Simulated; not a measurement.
An unnamed-code run: a single point on ZnInGaO4 with a change (pressure 7 GPa), its geometry relaxed with PBEsol; HSE06 in the unnamed code (plane waves to 420 eV, PAW, spin-orbit coupling left out).

Input:

Unnamed-code input:
```yaml
crystal:
  lattice:
    - [1.6372397603, 0.9452608164, 8.4726435795]
    - [-1.6372397603, 0.9452608164, 8.4726435795]
    - [0, -1.8905216327, 8.4726435795]
  atoms:
    - { symbol: In, position: [0.9972082333, 0.9972082333, 0.9972082333] }
    - { symbol: Ga, position: [0.2127630875, 0.2127630875, 0.2127630875] }
    - { symbol: Zn, position: [0.7813434002, 0.7813434002, 0.7813434002] }
    - { symbol: O, position: [0.1359723253, 0.1359723253, 0.1359723253] }
    - { symbol: O, position: [0.8788487767, 0.8788487767, 0.8788487767] }
    - { symbol: O, position: [0.2887131699, 0.2887131699, 0.2887131699] }
    - { symbol: O, position: [0.705151007, 0.705151007, 0.705151007] }
basis: { ecutwfc: 420, ecutrho_ratio: 4, xc_grid: 2, fft_grid_basis: typed }
kpoints: { mp_grid: { grid: [8, 8, 8] } }
hamiltonian:
  xc: hse06
  dispersion: none
  pseudopotentials: { kind: paw }
scf: { occupations: { method: fermi_dirac, width: 0.01 } }
output: { eigenvalues: true, eigenstates: { kpoints: [[0, 0, 0], [-0.5, -0.5, -0.5], [0, 0, -0.5]] } }
```

Output (explanatory and most iteration lines left out):

```
Pseudopotential: In, paw, valence charge 13
Pseudopotential: Ga, paw, valence charge 13
Pseudopotential: Zn, paw, valence charge 12
Pseudopotential: O, paw, valence charge 6
Crystal: 7 atoms, lattice volume = 78.675 Å³
Basis set: ecut = 420 eV, 1565 PW (Γ), exchange–correlation on 120×120×120 points (8 copies of the dense FFT grid, shifted against one another)
Bands: 38, of which v1, the nominal top of the filled ones, is band 31 counted from 1 (30 counted from 0)
Symmetry: 6 space group operations
Space group: R3m (ITA 160), of the structure as read, at distance tolerance 4.3e-5 Å
k-points: 65 of 512 (time reversal used)
Functional: x = pbe(κ = 0.804, μ = 0.2195149727645171), c = pbe(β = 0.06672455060314922), warm-up for x = pbe(κ = 0.804, μ = 0.2195149727645171) + 0.25 (exact …
SCF iter   1: F=—  HF=-14970.847224 eV  |F-HF|=—  |Δ(HF+E_count)|=         —  Δρ=2.50e-3  dr2=5.63e-3  ethr=1.77e-3  ⟨swp⟩=11.0  Hψ=11554  notcnv=0
SCF iter   2: F=—  HF=-14970.847878 eV  |F-HF|=—  |Δ(HF+E_count)|=   6.55e-4  Δρ=1.83e-3  dr2=2.54e-3  ethr=9.09e-6  ⟨swp⟩=6.3  Hψ=8741  notcnv=0  defer=28
SCF 1 stopped early in 3 iterations: F = -14970.847375 eV  dr2 = 1.29e-4
Crystal: 7 atoms, lattice volume = 78.675 Å³
Functional: x = pbe(κ = 0.804, μ = 0.2195149727645171) + 0.25 (exact − pbe) at short range (hse, ω = 0.20786987370883472 Å⁻¹), c = pbe(β = 0.06672455060314922); HSE06 as pw.x's `hse` composes it (authors' and Libxc's form: `xc: wpbeh`)
SCF iter   1: F=—  HF=-14974.872991 eV  |F-HF|=—  |Δ(HF+E_count)|=         —  Δρ=1.85e-2  dr2=1.43e-1  ethr=2.08e-6  ⟨swp⟩=8.6  Hψ=12694  notcnv=0
SCF iter   2: F=—  HF=-14974.826022 eV  |F-HF|=—  |Δ(HF+E_count)|=   4.70e-2  Δρ=5.24e-3  dr2=1.32e-2  ethr=2.08e-6  ⟨swp⟩=5.2  Hψ=10174  notcnv=0
SCF 2 stopped early in 7 iterations: F = -14974.854444 eV  dr2 = 2.67e-5
Crystal: 7 atoms, lattice volume = 78.675 Å³
SCF iter   1: F=—  HF=-14974.853044 eV  |F-HF|=—  |Δ(HF+E_count)|=         —  Δρ=9.93e-5  dr2=6.37e-6  ethr=1.14e-6  ⟨swp⟩=6.3  Hψ=5681  notcnv=0
SCF iter   2: F=—  HF=-14974.853046 eV  |F-HF|=—  |Δ(HF+E_count)|=   2.38e-6  Δρ=2.25e-5  dr2=6.46e-7  ethr=3.90e-10  ⟨swp⟩=2.3  Hψ=12604  notcnv=0  defer=9
SCF 3 converged in 4 iterations: F = -14974.853049 eV  dr2 = 1.15e-8
Free energy (F): -14974.853048 eV
Internal energy: -14974.853048 eV  (E = F + TS)
E sigma→0 (E₀):  -14974.853048 eV
Fermi energy:    9.377270 eV
```

Single points use the geometry relaxed with PBEsol. Load acts through the strain it causes; cell and atoms are relaxed under it. Stability against distortions was not tested. Competing high-pressure phases were not computed. The cell was made from an ordered model of ZnInGaO$_{4}$ (space group R3m, No. 160) by this change: pressure 7 GPa. The model puts Ga and Zn in separate layers, while in the real crystal they share one kind of site at random.
